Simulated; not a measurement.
Cubic perovskite CsPbF₃, treated with r²SCAN0 (plane waves, PAW).

Settings: plane-wave cutoff 520 eV, 6×6×6 k mesh, Fermi–Dirac smearing 0.01 eV, scalar-relativistic PAW data made under PBE.

Cell (measured lattice):

```cif
data_CsF3Pb
_chemical_formula_sum 'Cs1 F3 Pb1'
_space_group_name_H-M_alt 'Pm-3m'
_space_group_IT_number 221
_space_group_name_Hall '-P 4 2 3'
_cell_length_a 4.77480
_cell_length_b 4.77480
_cell_length_c 4.77480
_cell_angle_alpha 90.000
_cell_angle_beta 90.000
_cell_angle_gamma 90.000
loop_
_atom_site_label
_atom_site_type_symbol
_atom_site_symmetry_multiplicity
_atom_site_Wyckoff_symbol
_atom_site_fract_x
_atom_site_fract_y
_atom_site_fract_z
_atom_site_occupancy
Cs1 Cs 1 b 0.50000 0.50000 0.50000 1
F1 F 3 d 0.00000 0.00000 0.50000 1
Pb1 Pb 1 a 0.00000 0.00000 0.00000 1
```

Problem. Give the computed band gap and Γ–Γ gap.

Solution. 
- band gap = 4.60 eV (on the SCF k mesh)
- Γ–Γ gap = 11.36 eV

Note: cell and atoms aren't relaxed at this level (pressure 1.4 GPa).

Spin–orbit coupling is not included; with these elements it can move the gap by several tenths of an eV or more.

Static lattice: no zero-point or thermal effects.
